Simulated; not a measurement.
```yaml
crystal:
  lattice:
    - [3.21847, 0.00000, -0.01477]
    - [1.60922, 2.78727, -0.01479]
    - [-1.10531, -0.32775, 36.64106]
  atoms:
    - { symbol: Ga, position: [0.58311, 0.77094, 0.03488] }
    - { symbol: Ga, position: [0.27257, 0.44885, 0.10608] }
    - { symbol: N, position: [0.60019, 0.77949, 0.08832] }
    - { symbol: N, position: [0.28967, 0.45704, 0.15965] }
    - { symbol: Ga, position: [0.62882, 0.79315, 0.17785] }
    - { symbol: Ga, position: [0.31832, 0.47090, 0.24950] }
    - { symbol: N, position: [0.64585, 0.80144, 0.23130] }
    - { symbol: N, position: [0.33557, 0.47929, 0.30294] }
    - { symbol: Ga, position: [0.67485, 0.81533, 0.32116] }
    - { symbol: Ga, position: [0.36098, 0.49386, 0.39271] }
    - { symbol: N, position: [0.69047, 0.82488, 0.37464] }
    - { symbol: N, position: [0.51383, 0.41798, 0.44450] }
    - { symbol: Si, position: [0.73920, 0.05739, 0.48869] }
    - { symbol: Si, position: [0.78397, 0.04267, 0.62626] }
    - { symbol: Si, position: [0.09268, 0.36929, 0.55770] }
    - { symbol: Si, position: [0.47255, 0.71994, 0.69493] }
    - { symbol: C, position: [0.75486, 0.03145, 0.54160] }
    - { symbol: C, position: [0.80065, 0.05078, 0.67853] }
    - { symbol: C, position: [0.11240, 0.37339, 0.61021] }
    - { symbol: C, position: [0.40395, 0.70882, 0.47513] }
    - { symbol: Si, position: [0.82778, 0.06380, 0.76344] }
    - { symbol: Si, position: [0.87159, 0.08517, 0.90065] }
    - { symbol: Si, position: [0.18301, 0.40793, 0.83211] }
    - { symbol: Si, position: [0.56017, 0.76217, 0.96903] }
    - { symbol: C, position: [0.84443, 0.07209, 0.81570] }
    - { symbol: C, position: [0.88837, 0.09309, 0.95313] }
    - { symbol: C, position: [0.19980, 0.41607, 0.88455] }
    - { symbol: C, position: [0.48932, 0.72800, 0.74735] }
```

The first 12 atoms are the substrate (GaN-wz), the rest the film (SiC-4H).

Methods: PBE (plane waves to 420 eV, PAW); HSE06 (plane waves to 420 eV, PAW). Geometries and values that name no level are of the first. No spin–orbit coupling; PBE gaps are too small against experiment. Its k-point mesh 8×8×1, Fermi–Dirac width 0.05 eV. HSE06 ran on meshes of its own (7×7×4, 6×6×2); its edges and gaps are taken over the mesh and over extra points off it, mostly where PBE has its edges.

Problem. Describe the bonding at the interfaces and give the band alignment.

Solution. A periodic stack without vacuum, 4H silicon carbide (0 0 1) on wurtzite GaN (0 0 1) (film strained to the substrate, started from cuts of the bulks and a machine-learned relaxation; metallic at this level, with no gap by band count; slabs Ga6N6 and Si8C8, both stoichiometric): substrate slab Ga6N6, film Si8C8, surface cells [[0, -1], [1, 0]] and [[0, 1], [-1, 0]], film strained by +4.0 and +4.0 %, outermost planes Ga/N and C/Si as cut. The GaN cut is not the usual termination: its outermost Ga and N each keep only one bond to their own slab.
```
Item                                                                                                                                                                                     Result
-----------------------------------------------------------------------------------------------------------------------------  ----------------------------------------------------------------
interface area                                                                                                                                                                           9.0 Å²
period                                                                                                                                                                                  36.63 Å
heights between the nearest atoms of the two slabs at the two interfaces                                                                                                        1.12 and 2.41 Å
Ga–Si contacts across the interfaces within 1.22 times the sum of covalent radii                                                                                                 1, mean 2.41 Å
N–Si contacts across the interfaces within 1.22 times the sum of covalent radii                                                                                                  1, mean 1.92 Å
C–N contacts across the interfaces within 1.22 times the sum of covalent radii                                                                                                   1, mean 1.38 Å
PBE gap of the stack on the mesh, by band count                                                                                none or nearly none, so that the stack is metallic at this level
two interfaces                                                                                                                                           unlike, so that offsets are their mean
Fermi level over the substrate's valence edge (PBE)                                                                                                                                    +1.43 eV
valence offset, film less substrate (PBE, at the middle of a substrate layer that carries a field)                                                                                     +0.46 eV
conduction offset (PBE, at the middle of a substrate layer that carries a field)                                                                                                       +0.62 eV
valence offset, film less substrate (HSE06 edges on the PBE line-up, at the middle of a substrate layer that carries a field)                                                          +0.69 eV
conduction offset (HSE06 edges on the PBE line-up, at the middle of a substrate layer that carries a field)                                                                            +0.52 eV
spin-polarised check at this geometry                                                                                                                            keeps a moment, energy 0.00 eV
slope of the mean potential energy in the substrate                                                                                                                              +7.8 MV/cm × e
levels of the stack inside the substrate's PBE gap at the listed points (of the film's bands or of the interfaces)                                                                            7
```
